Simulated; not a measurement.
Subject: the energy of one form of SiGe over another. The value is E(A) − E(B), in meV per atom.

A: SiGe (R-3m), 4 atoms in the cell; this is a structure built by hand that this text hasn't matched to a measured one, k-point mesh 10×10×10 on the run's own vectors.
```xyz
4
Lattice="-1.9810 3.4311 0.0000 -3.9619 0.0000 0.0000 -1.9810 1.1437 6.4638" Properties=species:S:1:pos:R:3 pbc="T T T"
Si    -1.9810     1.1437     5.2831
Si    -5.9429     3.4311     1.1807
Ge    -3.9619     2.2874     1.9863
Ge    -3.9619     2.2874     4.4775
```

B: SiGe (R-3m), 4 atoms in the cell; this is a structure built by hand that this text hasn't matched to a measured one, k-point mesh 10×10×10 on the run's own vectors.
```yaml
crystal:
  lattice:
    - [-1.98055, 3.43041, 0.00000]
    - [-3.96109, 0.00000, 0.00000]
    - [-1.98055, 1.14347, 6.47436]
  atoms:
    - { symbol: Si, position: [0.31411, 0.31411, 0.05768] }
    - { symbol: Ge, position: [0.18921, 0.18921, 0.43236] }
    - { symbol: Ge, position: [0.81079, 0.81079, 0.56764] }
    - { symbol: Si, position: [0.68589, 0.68589, 0.94232] }
```

Plane-wave PAW calculations with the program, its default PAW set, cutoff 420 eV, 500 eV for r2SCAN. The structures are at rest with PBE; other levels are single points on them. HSE06 runs on coarser k-point meshes, mended by the PBE difference between the two meshes. Neutral cells; Fermi-Dirac smearing of at most 0.05 eV in the solids, energies taken to zero width. The lattices are those relaxed with PBE, so at other levels the solids can be strained, which adds to the spread. A dispersion term (D3(BJ), or D4 for r2SCAN) was computed beside these levels and is taken off wherever the name lacks it. Static lattices, no vibrational contributions.

Question: Estimate the value that r2SCAN returns for this input.

Answer: -5 meV/atom for A less B, so SiGe (R-3m) (A) lies lower.

Question: How does the value move with the functional?

Answer: 
```json
[
 {"Method": "PBE", "value (meV/atom)": "-4", "less r2SCAN": "1"},
 {"Method": "HSE06", "value (meV/atom)": "-4", "less r2SCAN": "1"}
]
```

The levels span only 1 meV/atom, too little to tell them apart.
